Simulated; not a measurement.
```yaml
crystal:
  lattice:
    - [3.12363, 0.00000, 0.00000]
    - [-1.56181, 2.70514, 0.00000]
    - [0.00000, 0.00000, 22.70088]
  atoms:
    - { symbol: Al, position: [0.00000, 0.00000, 0.99955] }
    - { symbol: N, position: [0.00000, 0.00000, 0.08360] }
    - { symbol: Al, position: [0.66667, 0.33333, 0.11035] }
    - { symbol: N, position: [0.66667, 0.33333, 0.19490] }
    - { symbol: Al, position: [0.33333, 0.66667, 0.22212] }
    - { symbol: N, position: [0.33333, 0.66667, 0.30615] }
    - { symbol: Al, position: [0.66667, 0.33333, 0.33288] }
    - { symbol: N, position: [0.66667, 0.33333, 0.41693] }
    - { symbol: Al, position: [0.33333, 0.66667, 0.44368] }
    - { symbol: N, position: [0.33333, 0.66667, 0.52823] }
    - { symbol: Al, position: [0.00000, 0.00000, 0.55546] }
    - { symbol: N, position: [0.00000, 0.00000, 0.63948] }
    - { symbol: Al, position: [0.33333, 0.66667, 0.66621] }
    - { symbol: N, position: [0.33333, 0.66667, 0.75027] }
    - { symbol: Al, position: [0.00000, 0.00000, 0.77702] }
    - { symbol: N, position: [0.00000, 0.00000, 0.86157] }
    - { symbol: Al, position: [0.66667, 0.33333, 0.88879] }
    - { symbol: N, position: [0.66667, 0.33333, 0.97282] }
```

The numbers are results of PBE (plane waves to 420 eV, PAW), not measurements. No spin–orbit coupling; PBE gaps are too small against experiment. Its k-point mesh 9×9×2, Fermi–Dirac width 0.01 eV.

**Question.** Which polytype is this, and how does it compare with the cubic form?

**Answer.** AlN 9R (hch), stacking ACBCBABAC, hexagonality 67 %, space group R3m (a stacking that need not occur in nature); -13.8 meV/atom against 3C, layer spacing over a = 0.8075 (ideal 0.8165), PBE gap 4.01 eV.
